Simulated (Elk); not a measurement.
**Short convergence ladders for GaN (R3m, 2 atoms in the cell)**

```
GaN
1.0
    0.00000     2.24870     2.24870
    2.24870     0.00000     2.24870
    2.24870     2.24870     0.00000
Ga N
1 1
Direct
  0.00642   0.00642   0.00642
  0.25000   0.25000   0.25000
```

Base method: PBE, all-electron FP-LAPW, Elk's shipped species files, default APW+lo basis (Elk 10.2.4).

Base settings: xctype = 20; swidth = 0.000734986 Ha; ngridk = 4 4 4; rmtscf = 0.8; maxscl = 100.

**Shifted k-point meshes**

In this ladder: vkloff = 0.5 0.5 0.5.

Only quantities that move along the ladder and can be compared are tabulated.

```tsv
ngridk	free energy less the last step's (meV/atom)
2 2 2	24.07
3 3 3	-1.17
4 4 4	1.30
5 5 5	0.20
6 6 6	-0.49
7 7 7	0.26
8 8 8	-0.13
10 10 10	0.09
12 12 12	0.00
```

Coarsest ngridk that holds the free energy within 5 meV/atom of the last step, with all finer ones: 3 3 3; the step before is off by 24 meV/atom.

**The width of Fermi-Dirac smearing**

The mesh stays at the base's, so the ladder's end is converged at best in this setting alone.

Only quantities that move along the ladder and can be compared are tabulated; the gap is left out on so coarse a mesh.

| swidth | free energy less the last step's (meV/atom) |
|---|---|
| 0.0367493 Ha | -127.07 |
| 0.0183747 Ha | -9.76 |
| 0.00734986 Ha | -0.17 |
| 0.00367493 Ha | 0.00 |

Widest swidth that holds the free energy within 1 meV/atom of the last step, with all finer ones: 0.00734986 Ha; the step before is off by 9.8 meV/atom.

On the base run: the starting cell has typed, rounded lattice constants, without a prior relaxation at this level. Its lattice was rescaled by up to half a per cent. One atom was moved a little off its site on purpose. Values depend on the basis (sphere radii, cutoffs, local orbitals), which need not be converged.
